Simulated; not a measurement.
SrZn₂As₂ (P-3m1, No. 164, 5 atoms in the cell; start mp-7770) was calculated with r²SCAN+SOC (PAW).

Numerical settings: plane-wave cutoff 560 eV, 12×12×6 k mesh (along the axes of the cell as run), Fermi–Dirac smearing 0.01 eV, PAW data made under PBE.

Cell (relaxed with PBEsol):

SrZn$_{2}$As$_{2}$ is modelled in the trigonal space group P-3m1 (No. 164), Pearson symbol hP5. Cell: a = b = 4.1821 Å, c = 7.1852 Å, α = β = 90.00°, γ = 120.00°. Sr on 1a has 6 As at 3.099 Å (octahedral). Zn on 2d is surrounded by 4 As at 2.520–2.579 Å (tetrahedral). As on 2d has 4 Zn at 2.520–2.579 Å and 3 Sr at 3.099 Å. (Neighbours: up to the widest gap in distance over summed covalent radii, below 1.35, at either atom; cation-cation and far metal-metal contacts left out.)

Predict the band gap.


- band gap: 0.69 eV (direct)

Note: cell and atoms aren't relaxed at this level (largest force component 0.05 eV/Å, pressure 1.7 GPa).

The computed numbers hold no vibrational or temperature effects.

Cost on a shared machine: about 21 core-minutes (a rough figure).

A start named mp-… is a Materials Project structure, which need not be a measured phase.
